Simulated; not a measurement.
## CdI2: response to strain

Consider CdI2 in the CdI2 type structure (space group P-3m1, No. 164; layered, stacked along the Cartesian z axis).

```
CdI2
1.0
    4.15270     0.00000     0.00000
   -2.07635     3.59635     0.00000
    0.00000     0.00000     6.55084
Cd I
1 2
Direct
  0.00000   0.00000   0.00000
  0.66667   0.33333   0.26119
  0.33333   0.66667   0.73881
```

Cartesian axes are those of the cell as printed.

Strains are applied to the cell and any free atomic positions relax; under biaxial strain the out-of-plane vector relaxes too.

Computed with DFT with PBEsol-D3(BJ), PAW potentials and a 420 eV plane-wave cutoff, no spin-orbit coupling.

| biaxial strain, plane normal [001], relaxed out of plane (%) | out-of-plane strain (%) |
|---|---|
| -3 | 2.48 |
| -2.5 | 2.08 |
| -2 | ? |
| -1.5 | 1.26 |
| -1 | 0.86 |
| -0.5 | 0.43 |
| 0 | 0.00 |

Question: Fit ε⊥ = −νε + γε² (strains in %) to the rows shown and predict the withheld row.

Answer: Least squares on the printed values gives ν = 0.86 (the biaxial Poisson response) and γ = -0.013 (largest residual 0.01 %); this predicts 1.68 %, and the run gives 1.67 %, in agreement.

Whether these cells are dynamically stable was not tested.
